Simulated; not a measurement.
# Worked example: self-consistent single point of Zn3N2 (Ia-3, 40 atoms in the cell) in the unnamed code

Method of the run: revPBE, PAW files made with PBE (plane waves; the unnamed code).

Input as run:

Unnamed-code input:
```yaml
crystal:
  lattice:
    - [-4.773962, 4.773962, 4.773962]
    - [4.773962, -4.773962, 4.773962]
    - [4.773962, 4.773962, -4.773962]
  atoms:
    - { symbol: N, position: [0.500000, 0.500000, 0.500000] }
    - { symbol: N, position: [0.500000, 0.000000, 0.000000] }
    - { symbol: N, position: [0.000000, 0.000000, 0.500000] }
    - { symbol: N, position: [0.000000, 0.500000, 0.000000] }
    - { symbol: N, position: [0.250000, 0.716500, 0.466500] }
    - { symbol: N, position: [0.750000, 0.783500, 0.033500] }
    - { symbol: N, position: [0.466500, 0.250000, 0.716500] }
    - { symbol: N, position: [0.033500, 0.750000, 0.783500] }
    - { symbol: N, position: [0.716500, 0.466500, 0.250000] }
    - { symbol: N, position: [0.783500, 0.033500, 0.750000] }
    - { symbol: N, position: [0.750000, 0.283500, 0.533500] }
    - { symbol: N, position: [0.250000, 0.216500, 0.966500] }
    - { symbol: N, position: [0.533500, 0.750000, 0.283500] }
    - { symbol: N, position: [0.966500, 0.250000, 0.216500] }
    - { symbol: N, position: [0.283500, 0.533500, 0.750000] }
    - { symbol: N, position: [0.216500, 0.966500, 0.250000] }
    - { symbol: Zn, position: [0.536100, 0.773700, 0.543400] }
    - { symbol: Zn, position: [0.730300, 0.992700, 0.956600] }
    - { symbol: Zn, position: [0.769700, 0.726300, 0.262400] }
    - { symbol: Zn, position: [0.963900, 0.507300, 0.237600] }
    - { symbol: Zn, position: [0.543400, 0.536100, 0.773700] }
    - { symbol: Zn, position: [0.956600, 0.730300, 0.992700] }
    - { symbol: Zn, position: [0.262400, 0.769700, 0.726300] }
    - { symbol: Zn, position: [0.237600, 0.963900, 0.507300] }
    - { symbol: Zn, position: [0.773700, 0.543400, 0.536100] }
    - { symbol: Zn, position: [0.992700, 0.956600, 0.730300] }
    - { symbol: Zn, position: [0.726300, 0.262400, 0.769700] }
    - { symbol: Zn, position: [0.507300, 0.237600, 0.963900] }
    - { symbol: Zn, position: [0.463900, 0.226300, 0.456600] }
    - { symbol: Zn, position: [0.269700, 0.007300, 0.043400] }
    - { symbol: Zn, position: [0.230300, 0.273700, 0.737600] }
    - { symbol: Zn, position: [0.036100, 0.492700, 0.762400] }
    - { symbol: Zn, position: [0.456600, 0.463900, 0.226300] }
    - { symbol: Zn, position: [0.043400, 0.269700, 0.007300] }
    - { symbol: Zn, position: [0.737600, 0.230300, 0.273700] }
    - { symbol: Zn, position: [0.762400, 0.036100, 0.492700] }
    - { symbol: Zn, position: [0.226300, 0.456600, 0.463900] }
    - { symbol: Zn, position: [0.007300, 0.043400, 0.269700] }
    - { symbol: Zn, position: [0.273700, 0.737600, 0.230300] }
    - { symbol: Zn, position: [0.492700, 0.762400, 0.036100] }
basis:
  ecutwfc: 420.0 eV
kpoints:
  mp_grid: { grid: [3, 3, 3] }
hamiltonian:
  xc: revpbe
  pseudopotentials: { paw: { folder: ./paw }, kind: paw }
scf:
  occupations: { method: cold, width: 0.05 eV }
output:
  forces: true
  eigenvalues: true
  stress: true
```

The program printed (abridged):

```
WARN dft: RAYON_NUM_THREADS=1 ignored (pool sized by the plan → 1); use --threads N
Pseudopotentials: kind: paw
Pseudopotential: N, paw, valence charge 5
Pseudopotential: Zn, paw, valence charge 12
Crystal: 40 atoms, lattice volume = 435.208 Å³
Basis set: ecut = 420 eV, 8583 PW (Γ), exchange–correlation on 120×120×120 points (8 copies of the dense FFT grid, shifted against one another)
Bands: 224, of which v1, the nominal top of the filled ones, is band 184 counted from 1 (183 counted from 0)
Symmetry: 24 space group operations
Space group: Ia-3 (ITA 206), of the structure as read, at distance tolerance 7.6e-5 Å
k-points: 4 of 27
PAW frozen core: N, regenerated for the run's functional, and the local potential with it
PAW frozen core: Zn, regenerated for the run's functional, and the local potential with it
Initial density: superposition of atomic densities (chi_scale 0.1, normalization cell, long waves kept (reshape's long-wave potential 0.01 eV rms))
Initial wavefunctions: pseudopotential atomic-orbital guess
Eigensolver: davidson
Functional: x = revpbe(κ = 1.245, μ = 0.2195149727645171), c = pbe(β = 0.06672455060314922)
SCF iter   1: F=—  HF=-85907.600756 eV  |F-HF|=—  |Δ(HF+E_count)|=         —  Δρ=7.26e-2  dr2=2.37e1  ethr=3.10e-3  ⟨swp⟩=6.0  Hψ=3901  notcnv=0  defer=24
all-band conjugate gradients solve this SCF's bands
preconditioner: auto → Resta (q_TF=auto, 2.653 Å⁻¹)
SCF iter   2: F=—  HF=-85902.943370 eV  |F-HF|=—  |Δ(HF+E_count)|=    4.61e0  S|Δr|=   2.68e-2  Δρ=3.31e-2  dr2=6.14e0  ethr=3.10e-3  ⟨swp⟩=3.0  Hψ=1783  notcnv=0  defer=142
SCF iter   3: F=—  HF=-85901.851880 eV  |F-HF|=—  |Δ(HF+E_count)|=    1.14e0  S|Δr|=   2.73e-2  Δρ=1.62e-2  dr2=6.92e-1  ethr=1.67e-3  ⟨swp⟩=2.0  Hψ=1499  notcnv=0  defer=142
SCF iter   4: F=—  HF=-85901.609846 eV  |F-HF|=—  |Δ(HF+E_count)|=   2.42e-1  S|Δr|=    0.00e0  Δρ=5.27e-3  dr2=9.26e-2  ethr=1.88e-4  ⟨swp⟩=2.5  Hψ=1734  notcnv=0  defer=138
SCF iter   5: F=—  HF=-85901.616680 eV  |F-HF|=—  |Δ(HF+E_count)|=   6.83e-3  S|Δr|=    0.00e0  Δρ=1.11e-3  dr2=6.74e-3  ethr=2.52e-5  ⟨swp⟩=2.8  Hψ=1468  notcnv=0  defer=138
SCF iter   6: F=—  HF=-85901.621907 eV  |F-HF|=—  |Δ(HF+E_count)|=   5.23e-3  S|Δr|=    0.00e0  Δρ=2.74e-4  dr2=4.09e-4  ethr=1.83e-6  ⟨swp⟩=2.0  Hψ=1492  notcnv=0  defer=138
SCF iter   7: F=—  HF=-85901.622176 eV  |F-HF|=—  |Δ(HF+E_count)|=   2.69e-4  S|Δr|=    0.00e0  Δρ=5.86e-5  dr2=1.74e-5  ethr=1.11e-7  ⟨swp⟩=2.0  Hψ=1491  notcnv=0  defer=138
SCF iter   8: F=—  HF=-85901.622556 eV  |F-HF|=—  |Δ(HF+E_count)|=   3.80e-4  S|Δr|=    0.00e0  Δρ=4.33e-5  dr2=6.11e-6  ethr=4.74e-9  ⟨swp⟩=2.0  Hψ=1524  notcnv=0  defer=138
SCF iter   9: F=—  HF=-85901.622557 eV  |F-HF|=—  |Δ(HF+E_count)|=   1.03e-6  S|Δr|=    0.00e0  Δρ=9.55e-6  dr2=4.81e-7  ethr=1.66e-9  ⟨swp⟩=2.0  Hψ=1399  notcnv=0  defer=138
SCF iter  10: F=-85901.622557 eV  HF=-85901.622557 eV  |F-HF|=3.83e-9  |Δ(HF+E_count)|=   1.90e-7  S|Δr|=    0.00e0  Δρ=2.78e-6  dr2=4.61e-8  ethr=2.72e-11  ⟨swp⟩=12.8  Hψ=5611  notcnv=0
SCF 1 converged in 10 iterations: F = -85901.622557 eV  dr2 = 4.61e-8
SCF converged after 10 iterations
Stability not checked (fill_not_monotonic)
Free energy (F): -85901.622557 eV
Harris-Foulkes:  -85901.622557 eV  (|F-HF|=3.83e-9)
Internal energy: -85901.628645 eV  (E = F + TS)
E sigma→0 (E₀):  -85901.624586 eV
Entropy (-TS):   0.006088 eV (0.152 meV/atom)
Fermi energy:    11.080033 eV
Step filling:    the computed levels leave a gap of 0.0000 eV = 0.0 smearing widths
--- Per-component energies (eV) ---
  E_band       = 1798.071312
  E_kinetic    = 5612.746362
  E_local      = -45143.719064  (includes V_loc(G=0)·N_el)
  E_nonlocal   = 20297.510948
  E_hartree    = 16946.187697
  E_xc         = -2845.352482
  E_vxc        = -2440.733824  (∫ρ·V_xc dr)
  E_paw        = -47724.333109  (= ΣΔE_a)
  E_vpaw       = -10420.103826  (= ΣTr[D̂ρ^β])
  E_aug_tail   = 0.008089  (compensation charges beyond the density's cutoff)
  E_ewald      = -33043.089797
  E_core_change = -1.587289  (= ΣΔE_core)
  E_smearing   = 0.006088  (= −TS)
  E_closure    = -0.000000  (closes the sum)
  Σ components = -85901.622557   (vs F -85901.622557, Δ=0.00e0)
--- Forces (eV/Å), atoms counted from 1 ---
  atom   1  N      0.00000000    -0.00000000    -0.00000000
  atom   2  N      0.00000000    -0.00000000     0.00000000
  atom   3  N      0.00000000    -0.00000000    -0.00000000
  atom   4  N      0.00000000     0.00000000    -0.00000000
  atom   5  N      0.87650891     0.00000000    -0.00000000
  atom   6  N     -0.87650891     0.00000000    -0.00000000
   [... 29 lines left out ...]
  atom  36  Zn    -0.21541966    -0.47343229     0.53541058
  atom  37  Zn    -0.53541058     0.21541966    -0.47343229
  atom  38  Zn     0.53541058     0.21541966     0.47343229
  atom  39  Zn    -0.53541058    -0.21541966     0.47343229
  atom  40  Zn     0.53541058    -0.21541966    -0.47343229
  max |Σ_I F_I| component: 1.17e-15 eV/Å
--- Stress (GPa, compression-positive) ---
       18.676367      -0.000000       0.000000
       -0.000000      18.676367      -0.000000
       -0.000000       0.000000      18.676367
  P = ⅓ Tr σ = 18.6764 GPa (186.764 kbar)
  The stress holds the Pulay correction. Without it, at fixed plane waves, as pw.x and ABINIT print it: P = 18.2685 GPa
--- Band table (eV) ---
  k-point 0: bands = ["-4.9563", "-3.8208", "-3.8208", "-3.7461", "-3.7461", "-3.7461", "-3.6691", "-3.6691", "-3.6691", "-3.3598", "-3.3598", "-3.3598", "-3.3162", "-3.1624", "-3.1624", "-2.9860", "2.8897", "2.8897", "2.8897", "3.3559", "3.3559", [...]
  k-point 1: bands = ["-4.7594", "-4.2547", "-3.9742", "-3.9521", "-3.8054", "-3.7653", "-3.5345", "-3.5121", "-3.4370", "-3.3067", "-3.2819", "-3.2639", "-3.2553", "-3.2093", "-3.1715", "-3.0505", "2.9777", "3.0176", "3.0235", "3.2155", "3.2577", [...]
  k-point 2: bands = ["-4.4094", "-4.4094", "-4.4083", "-4.0338", "-3.6685", "-3.6685", "-3.5149", "-3.4530", "-3.4530", "-3.3579", "-3.2682", "-3.2682", "-3.1952", "-3.1523", "-3.1523", "-3.1122", "3.1049", "3.1049", "3.1201", "3.1201", "3.2004", [...]
  k-point 3: bands = ["-4.5722", "-4.1185", "-4.1048", "-4.0964", "-4.0927", "-3.7748", "-3.5439", "-3.5314", "-3.4758", "-3.4310", "-3.2065", "-3.1961", "-3.1594", "-3.0954", "-3.0896", "-3.0278", "3.0665", "3.0700", "3.1672", "3.1832", "3.2426", [...]
```

The run converged in 10 iterations.

The starting cell was generated: these elements placed on a structure prototype, without a prior relaxation; it need not be a known phase or ordering of this composition. Its lattice was rescaled by a random factor within 2.5 % of one. With a pressure of about 19 GPa the cell is away from its equilibrium volume at this level. The unnamed code's pressure includes its estimate of the finite-basis (Pulay) stress. The run gives no clean gap (levels at the Fermi energy touch, overlap or are partly filled at this smearing), which alone does not show that the compound is a metal.
